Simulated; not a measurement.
A geometry from early in the relaxation of the (115) surface of germanium, 2 pairs of surface atoms bonded, one H, on a paired Ge at depth 0.0 Å (bottom of the slab: built like the top, H on every dangling bond, free).

```
CELL_PARAMETERS angstrom
      8.14587     0.00000     0.00000
      2.03647    10.58180     0.00000
      0.00000     0.00000    30.00000
ATOMIC_POSITIONS crystal
  Ge 0.09253 0.00529 0.32289
  Ge 0.40454 0.00511 0.32287
  Ge 0.43929 0.21791 0.34723
  Ge 0.95173 0.21785 0.34752
  Ge 0.18598 0.63276 0.35992
  Ge 0.49734 0.63217 0.35989
  Ge 0.52625 0.84937 0.38148
  Ge 0.04889 0.84962 0.38155
  Ge 0.18475 0.26399 0.39420
  Ge 0.68557 0.25412 0.39207
  Ge 0.62711 0.48051 0.41934
  Ge 0.13195 0.48433 0.42043
  Ge 0.27733 0.89130 0.43158
  Ge 0.77859 0.88500 0.42732
  Ge 0.72346 0.10804 0.45761
  Ge 0.22144 0.11297 0.45833
  Ge 0.37037 0.51852 0.46767
  Ge 0.87037 0.51852 0.46767
  Ge 0.81481 0.74074 0.49538
  Ge 0.31482 0.74074 0.49538
  Ge 0.46296 0.14815 0.50462
  Ge 0.96296 0.14815 0.50462
  Ge 0.90741 0.37037 0.53233
  Ge 0.40741 0.37037 0.53233
  Ge 0.55422 0.78106 0.54156
  Ge 0.05510 0.77685 0.54124
  Ge 0.00222 0.99908 0.56884
  Ge 0.49601 0.00219 0.57187
  Ge 0.64699 0.41076 0.57854
  Ge 0.14732 0.39540 0.58136
  Ge 0.09608 0.62286 0.60550
  Ge 0.59149 0.63452 0.60764
  Ge 0.74507 0.03273 0.61727
  Ge 0.22983 0.04389 0.61825
  Ge 0.10366 0.26858 0.65026
  Ge 0.79745 0.25225 0.63083
  Ge 0.83928 0.67514 0.65133
  Ge 0.32661 0.67229 0.65264
  Ge 0.17976 0.88507 0.67717
  Ge 0.86600 0.88725 0.67981
  H  0.04572 0.97463 0.27377
  H  0.46687 0.97472 0.27376
  H  0.41884 0.31488 0.30776
  H  0.92354 0.31486 0.30806
  H  0.13777 0.60391 0.31076
  H  0.55952 0.60363 0.31069
  H  0.23107 0.91425 0.72604
```

Model: 47-atom slab, 13.8 Å thick at the start with caps and adatoms (thin: gaps and levels are the slab's own), 4x3x1 mesh, Fermi-Dirac 0.025 eV, dipole correction, one frame; no symmetry held; spin-polarised, no spin-orbit, no U.

Which of the free atoms feel forces over three tenths of the largest with PBE, and what are they? Held atoms (counted from 1): 17, 18, 19, 20, 21, 22, 23, 24.



```
atom  Fx (eV/Å)     Fy     Fz
----  ---------  -----  -----
Ge37       0.11   0.49  -0.48
Ge36       0.40  -0.28  -0.18
Ge31       0.07  -0.39   0.07
Ge34      -0.18   0.13   0.19
Ge32       0.03   0.01   0.27
Ge30      -0.01   0.10  -0.24
H41       -0.02  -0.01   0.25
H42        0.02  -0.02   0.24
H45       -0.03  -0.07   0.24
H47        0.02   0.02  -0.25
H46        0.00  -0.06   0.23
Ge29      -0.11   0.19   0.01
Ge40      -0.12  -0.11   0.15
```
